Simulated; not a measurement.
**Hypothetical P6_3/mmc SiS2: element substitutions**

Take SiS2 in the 2H-MoS2 type structure (space group P6_3/mmc, No. 194; a = 3.2097 Å, c = 11.7677 Å; a hypothetical phase, not in the database extracts checked; layered, stacked along the Cartesian z axis) as the base.

Each row replaces one element on all its sites; cell and atoms are relaxed.

Calculations: PBE-D3(BJ), scalar-relativistic without spin-orbit coupling, earlier PAW set.

```
change   lattice parameter a  c/a ratio
-------  -------------------  ---------
base                 3.210 Å      3.666
Si → Pb              3.829 Å      2.825
Si → Pt              3.422 Å      3.033
Si → H               3.210 Å      2.791
```

Whether these cells are dynamically stable was not tested. As relaxed here, PbS2, PtS2 and HS2 are hypothetical phases, not in the database extracts checked. All final runs are without spin polarisation. PbS2, PtS2 and HS2 changed shape or symmetry markedly on relaxing and may have left the parent's structure type. PtS2 has a high density of states at the Fermi level and may be magnetic at this level. The D3 term's C6 switches between coordination references near this geometry, which can add small steps to energies.
